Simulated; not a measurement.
Start of a relaxation of rock-salt TaN (1 1 1) on wurtzite AlN (0 0 1) (film strained to the substrate, started from cuts of the bulks and a machine-learned relaxation; slabs Al6N6 and N4Ta4, which can lie off the formulas), prepared with a machine-learned potential:

```yaml
crystal:
  lattice:
    - [3.13025, 0.00000, 0.04687]
    - [1.56513, 2.71088, 0.04638]
    - [1.17209, -1.13538, 25.94391]
  atoms:
    - { symbol: Al, position: [0.17805, 0.51428, 0.06369] }
    - { symbol: Al, position: [0.44908, 0.87349, 0.16092] }
    - { symbol: N, position: [0.13184, 0.53223, 0.13670] }
    - { symbol: N, position: [0.52598, 0.84121, 0.04094] }
    - { symbol: Al, position: [0.05270, 0.57482, 0.25747] }
    - { symbol: Al, position: [0.32381, 0.94296, 0.35374] }
    - { symbol: N, position: [0.00580, 0.60164, 0.33060] }
    - { symbol: N, position: [0.40181, 0.89991, 0.23359] }
    - { symbol: Al, position: [0.92597, 0.64420, 0.44985] }
    - { symbol: Al, position: [0.18656, 0.01572, 0.54622] }
    - { symbol: N, position: [0.86927, 0.67394, 0.52346] }
    - { symbol: N, position: [0.27444, 0.96974, 0.42738] }
    - { symbol: N, position: [0.12149, 0.05559, 0.61940] }
    - { symbol: N, position: [0.36596, 0.43316, 0.71315] }
    - { symbol: N, position: [0.61771, 0.80641, 0.81086] }
    - { symbol: N, position: [0.91014, 0.15612, 0.90983] }
    - { symbol: Ta, position: [0.78569, 0.72532, 0.66371] }
    - { symbol: Ta, position: [0.95216, 0.14768, 0.76220] }
    - { symbol: Ta, position: [0.25120, 0.48489, 0.86010] }
    - { symbol: Ta, position: [0.56943, 0.82444, 0.95482] }
```

The numbers are results of PBE (plane waves to 420 eV, PAW), not measurements. Spin–orbit coupling is left out; the runs are not spin-polarised. Its k-point mesh 11×11×1, Fermi–Dirac width 0.05 eV.

Held fixed: cell quantities a, b, gamma; free forces relaxed under 0.04 eV/Å.

Q: What does it relax into, and how much energy is released?

A: The energy falls by 0.405 eV, and the end has space group R3m.

```yaml
crystal:
  lattice:
    - [3.13025, 0.00000, 0.04719]
    - [1.56511, 2.71087, 0.04718]
    - [1.17666, -1.12812, 25.81739]
  atoms:
    - { symbol: Al, position: [0.16499, 0.52585, 0.06109] }
    - { symbol: Al, position: [0.43369, 0.89139, 0.15851] }
    - { symbol: N, position: [0.11572, 0.55041, 0.13547] }
    - { symbol: N, position: [0.51244, 0.85213, 0.03989] }
    - { symbol: Al, position: [0.03552, 0.59051, 0.25576] }
    - { symbol: Al, position: [0.30386, 0.95635, 0.35301] }
    - { symbol: N, position: [0.98593, 0.61534, 0.32996] }
    - { symbol: N, position: [0.38420, 0.91614, 0.23272] }
    - { symbol: Al, position: [0.90546, 0.65561, 0.45028] }
    - { symbol: Al, position: [0.17372, 0.02151, 0.54743] }
    - { symbol: N, position: [0.85573, 0.68053, 0.52450] }
    - { symbol: N, position: [0.25417, 0.98122, 0.42721] }
    - { symbol: N, position: [0.12426, 0.04627, 0.62137] }
    - { symbol: N, position: [0.39668, 0.41010, 0.71275] }
    - { symbol: N, position: [0.66344, 0.77676, 0.81264] }
    - { symbol: N, position: [0.93162, 0.14267, 0.91061] }
    - { symbol: Ta, position: [0.76187, 0.72750, 0.66493] }
    - { symbol: Ta, position: [0.03222, 0.09233, 0.75953] }
    - { symbol: Ta, position: [0.29736, 0.45982, 0.86188] }
    - { symbol: Ta, position: [0.56621, 0.82530, 0.95910] }
```
